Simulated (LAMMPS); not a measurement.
LAMMPS 22 Jul 2025, classical MD, SNAP (Ni_Zuo_JPCA2020.snapcoeff): Ni, 864 atoms.

task: MD, nve
potential: SNAP, Ni_Zuo_JPCA2020.snapcoeff Ni_Zuo_JPCA2020.snapparam
copies of the repeat unit: 6×6×6
shape (slab and sphere leave vacuum in the box): bulk
steps: 400
timestep: 1 fs
thermo: 50
newton: on (default)
atom_modify sort (bins of 2 Å where set): 1000 (default)
comm_style: brick (default)
box: 21.1 × 21.1 × 21.1 Å
start: generated fcc lattice, warmed in an untimed run

All runs start from one configuration, warmed at this fixed volume for 300 steps under a thermostat at 900 K. The run at a skin of 2 Å has a mean temperature of 901 K and a mean pressure of 5.4 GPa.

One run each, on a shared machine, so no times are given.

With neigh_modify every 1 delay 0 check yes, skins of 0.1, 0.3, 0.5, 1, 1.5, 2, 3 Å were run. Further schedules:
- skin 2 Å, every 10 delay 0 check yes
- skin 2 Å, every 100 delay 0 check no
- skin 2 Å, every 20 delay 0 check no
- skin 1 Å, every 1 delay 10 check yes
- skin 0.3 Å, every 20 delay 0 check no
- skin 2 Å, every 1 delay 10 check yes
- skin 1 Å, every 20 delay 0 check no

A schedule rebuilds too seldom if it shows a dangerous build, rebuilds less often than the check at every step does at that skin, or fails.

**Question.** Which schedules can miss pairs here, and how do rebuilds depend on the skin?

**Answer.** With the check at every step the rebuilds are 102 at 0.1 Å, 38 at 0.3 Å, 22 at 0.5 Å, 10 at 1 Å, 5 at 1.5 Å, 0 at 2 Å, 0 at 3 Å. Too seldom: skin 0.3 Å, every 20 delay 0 check no.

| setting | rebuilds | dangerous builds | list entries an atom | change of the total energy (meV/atom) |
|---|---|---|---|---|
| skin 0.1 Å, every 1 delay 0 check yes | 102 | — | 23.0 | under 0.001 |
| skin 0.3 Å, every 1 delay 0 check yes | 38 | — | 34.9 | under 0.001 |
| skin 0.5 Å, every 1 delay 0 check yes | 22 | — | 41.2 | under 0.001 |
| skin 1 Å, every 1 delay 0 check yes | 10 | — | 51.3 | under 0.001 |
| skin 1.5 Å, every 1 delay 0 check yes | 5 | — | 67.4 | under 0.001 |
| skin 2 Å, every 1 delay 0 check yes | 0 | — | 81.9 | under 0.001 |
| skin 3 Å, every 1 delay 0 check yes | 0 | — | 138 | under 0.001 |
| skin 2 Å, every 10 delay 0 check yes | 0 | 0 | 81.9 | under 0.001 |
| skin 2 Å, every 100 delay 0 check no | 4 | not counted | 81.8 | under 0.001 |
| skin 2 Å, every 20 delay 0 check no | 20 | not counted | 81.8 | under 0.001 |
| skin 1 Å, every 1 delay 10 check yes | 10 | 0 | 51.3 | under 0.001 |
| skin 0.3 Å, every 20 delay 0 check no | 20 | not counted | 34.9 | under 0.001 |
| skin 2 Å, every 1 delay 10 check yes | 0 | 0 | 81.9 | under 0.001 |
| skin 1 Å, every 20 delay 0 check no | 20 | not counted | 51.4 | under 0.001 |

Where the energy changes as in the checked runs, the late rebuilds cost nothing that shows in this run. List entries are as LAMMPS prints them (Ave neighs/atom).
